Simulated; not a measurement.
A periodic model of amorphous Si$_{30}$N$_{40}$:

```xyz
70
Lattice="9.1619 0.0000 0.0000 0.0000 9.1619 0.0000 0.0000 0.0000 9.1619" Properties=species:S:1:pos:R:3 pbc="T T T"
Si     6.7596     6.2863     7.7665
Si     3.2980     4.4231     3.2015
Si     0.5898     5.7301     8.0890
Si     3.9391     2.1487     5.5253
Si     7.2479     1.5868     7.4481
Si     4.7450     6.8500     6.3303
Si     6.2550     6.1975     4.0465
Si     8.7432     0.5564     0.5512
Si     1.6853     5.5132     1.5671
Si     5.2455     3.8885     7.2877
Si     2.6545     4.8238     5.9288
Si     2.5257     7.3062     4.0233
Si     8.5622     8.3050     7.3939
Si     7.7821     3.7912     5.5526
Si     2.3206     0.8308     7.4069
Si     3.2360     2.8920     0.4253
Si     1.8722     8.2434     9.1018
Si     8.7424     6.4030     3.4688
Si     8.1448     2.0880     2.9968
Si     6.5361     8.8617     2.4793
Si     5.0556     8.9038     8.7731
Si     0.6461     3.1224     7.8596
Si     4.1657     0.9846     2.9770
Si     5.8393     3.4048     3.3435
Si     7.9882     4.5887     1.0126
Si     6.9747     7.2512     0.9117
Si     1.2552     2.5497     4.9368
Si     1.2160     0.0840     2.9490
Si     5.6721     2.3736     0.5927
Si     6.0184     0.0095     5.3828
N      2.7276     6.0908     2.8431
N      3.3441     8.9589     8.4573
N      5.6731     5.4395     6.7659
N      4.7521     3.5474     8.9027
N      8.6571     1.7734     8.4785
N      0.5909     1.6997     3.5296
N      2.1261     2.2783     8.4056
N      1.1352     0.0800     1.2155
N      2.3392     1.4762     5.7620
N      8.4245     6.5660     7.2286
N      3.1727     6.5297     5.5723
N      6.8673     5.7097     0.2750
N      5.5763     8.2357     1.1835
N      5.6640     7.4773     5.0188
N      4.2503     2.5962     3.7556
N      9.0795     4.3142     8.9049
N      7.7504     5.4401     4.6084
N      4.2473     1.6871     1.3673
N      8.0418     8.2609     9.1181
N      1.0616     8.7546     7.6027
N      5.7048     0.4750     3.6559
N      1.6008     4.7437     7.2081
N      0.0503     2.9978     6.0854
N      2.6048     3.9968     1.5909
N      7.8358     0.7185     2.0525
N      7.5354     0.1889     6.3636
N      5.5524     7.6272     7.7126
N      6.1007     1.1443     8.6765
N      2.9099     8.9880     3.3897
N      3.9443     3.6858     6.2473
N      7.2382     7.2000     2.7628
N      4.9315     0.9841     6.1714
N      2.0710     4.0505     4.4644
N      0.7621     7.6852     3.8115
N      1.5621     6.5596     0.1665
N      7.2235     2.8402     4.2036
N      5.1412     4.9522     3.5102
N      9.1449     5.3176     2.1576
N      6.9126     3.2236     1.7245
N      6.7770     3.1897     6.8795
```

Calculation: PBE, scalar-relativistic without spin-orbit coupling (plane waves to 420 eV, PAW).

Preparation: random packing, a CHGNet melt and quench, and a DFT relaxation. N atoms were pushed apart under 1.9 Å during the dynamics, to hinder bonds among them. The hot cell started wider than the set density and was brought back towards it in steps. It is the lowest in DFT energy of 2 quenches. It is a model cell: composition and starting density were chosen by hand, and all elements were melted together. No dispersion term was used. A short ab initio anneal came between quench and relaxation. Its density started from a set value of 3.07 and ended at 3.03 g/cm³. Cooling (nominally 91 K/ps over its main leg) ran many orders faster than in experiment, which tends to leave more defects and strain. Values belong to this one cell and scatter from quench to quench. The volume was free in the relaxation, at fixed shape. Stress components on the final sampling reach 8.3 GPa.

Neighbours within Si-Si 2.60 Å, Si-N 2.24 Å, N-N 1.70 Å count as bonded. Two cations that share two anions don't count as bonded, nor two that share one unless they lie closer than Si-Si 2.38 Å.

Give the coordination numbers, mean bond lengths and angles.


| Quantity | Value |
|---|---|
| Mean coordination of Si by anions | 4.07 (28 with 4, 2 with 5) |
| Mean coordination of N | 3.05 (1 with 2, 36 with 3, 3 with 4) |
| Mean Si-N bond | 1.775 Å (spread 0.075 Å, 122 counted) |
| Bond angle at Si | mean 108.9°, spread 14.0° |
| Bond angle at N | mean 116.4°, spread 15.8° |

Which atoms depart from the most common coordination of their element?

Si2 has 5 (N31 1.80 Å, N63 1.80 Å, N54 1.80 Å, N67 1.94 Å, N45 2.13 Å); Si22 has 5 (N46 1.74 Å, N37 1.79 Å, N53 1.88 Å, N35 1.88 Å, N52 1.99 Å); N45 has 4 (Si23 1.79 Å, Si24 1.83 Å, Si4 1.85 Å, Si2 2.13 Å); N61 has 4 (Si20 1.83 Å, Si18 1.84 Å, Si26 1.87 Å, Si7 1.90 Å); N62 has 2 (Si30 1.66 Å, Si4 1.66 Å); N69 has 4 (Si25 1.88 Å, Si29 1.88 Å, Si24 1.95 Å, Si19 2.10 Å).

List the pairs of like atoms that count as bonded by the rules above.

There are none by these rules.

What Bader charges do the atoms carry, from a run on the zone centre alone?

Means (range): Si +3.07 e (+2.98 to +3.15), N -2.30 e (-2.36 to -2.21).
| atom | charge (e) |
|---|---|
| Si1 | +3.06 |
| Si2 | +3.02 |
| Si3 | +3.08 |
| Si4 | +3.09 |
| Si5 | +3.08 |
| Si6 | +3.05 |
| Si7 | +3.05 |
| Si8 | +3.10 |
| Si9 | +3.07 |
| Si10 | +3.15 |
| Si11 | +3.10 |
| Si12 | +3.03 |
| Si13 | +3.07 |
| Si14 | +3.04 |
| Si15 | +3.06 |
| Si16 | +3.09 |
| Si17 | +3.08 |
| Si18 | +3.04 |
| Si19 | +2.98 |
| Si20 | +3.10 |
| Si21 | +3.12 |
| Si22 | +3.09 |
| Si23 | +3.08 |
| Si24 | +2.99 |
| Si25 | +3.06 |
| Si26 | +3.07 |
| Si27 | +3.10 |
| Si28 | +3.04 |
| Si29 | +3.04 |
| Si30 | +3.08 |
| N31 | -2.29 |
| N32 | -2.29 |
| N33 | -2.33 |
| N34 | -2.32 |
| N35 | -2.28 |
| N36 | -2.27 |
| N37 | -2.30 |
| N38 | -2.32 |
| N39 | -2.34 |
| N40 | -2.31 |
| N41 | -2.26 |
| N42 | -2.35 |
| N43 | -2.32 |
| N44 | -2.35 |
| N45 | -2.29 |
| N46 | -2.31 |
| N47 | -2.24 |
| N48 | -2.27 |
| N49 | -2.32 |
| N50 | -2.30 |
| N51 | -2.34 |
| N52 | -2.29 |
| N53 | -2.28 |
| N54 | -2.28 |
| N55 | -2.36 |
| N56 | -2.29 |
| N57 | -2.27 |
| N58 | -2.33 |
| N59 | -2.27 |
| N60 | -2.36 |
| N61 | -2.35 |
| N62 | -2.21 |
| N63 | -2.30 |
| N64 | -2.26 |
| N65 | -2.33 |
| N66 | -2.33 |
| N67 | -2.25 |
| N68 | -2.29 |
| N69 | -2.24 |
| N70 | -2.30 |
